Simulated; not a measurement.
**WSi2 under a change: tensor shear ε_xy = −1.07 %**

Start from WSi2 (space group I4/mmm, No. 139; a = 3.2289 Å, c = 7.8697 Å; relaxed with 0.1 eV smearing). Axes: x, y, z lie along a, b, c of the conventional cell.

Now apply this change: a pure shear with ε_xy = ε_yx = -0.0107, atoms relaxed at fixed cell.

Calculations: PBE, PAW, 420 eV (spin-orbit coupling left out). Γ-centred 25×25×25 mesh, Fermi–Dirac width 0.1 eV.

```csv
quantity,base,changed,shift
volume per atom,13.67 Å³,13.67 Å³,0.00 Å³
space group,I4/mmm (No. 139),Fmmm (No. 69),–
shortest interatomic distance,2.605 Å,2.605 Å,+0.0005 Å
energy relative to the base (free energy F),0 meV/atom,+3.9 meV/atom,+3.9 meV/atom
band gap,zero,zero,–
"stress (xx, yy, zz, yz, xz, xy; compression positive)",–,"(0.2, 0.2, 0.1, 0.0, 0.0, 4.3) GPa",–
```

The cells carry an imposed strain or load. Whether these cells are dynamically stable was not tested. The final runs are not spin-polarised.
